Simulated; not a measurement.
# A computed series for Si: response to strain

Consider Si in the diamond structure (space group Fd-3m, No. 227; a = 5.470 Å). Axes: x, y, z lie along the cube axes.

Strains are applied to the cell and any free atomic positions relax; under biaxial strain the out-of-plane vector relaxes too.

The values are results of PBE, without spin-orbit coupling, not measurements.

Notes on the quantities. energy relative to the base: free energy F.

| biaxial strain, plane normal [001], relaxed out of plane (%) | energy relative to the base (meV/atom) |
|---|---|
| -3 | 20.3 |
| -2.5 | 14.0 |
| -2 | 8.9 |
| -1.5 | 4.9 |
| -1 | 2.2 |
| -0.5 | ? |
| 0 | 0.0 |

Task: Fit ΔE = Aε² + Bε³ (ε in %) to the rows shown and predict the withheld row.

Result: Least squares on the printed values gives A = 2.14 and B = -0.037 meV/atom (largest residual 0.1 meV/atom); this predicts 0.5 meV/atom, and the run gives 0.5 meV/atom, in agreement.

Stability against distortions was not tested.
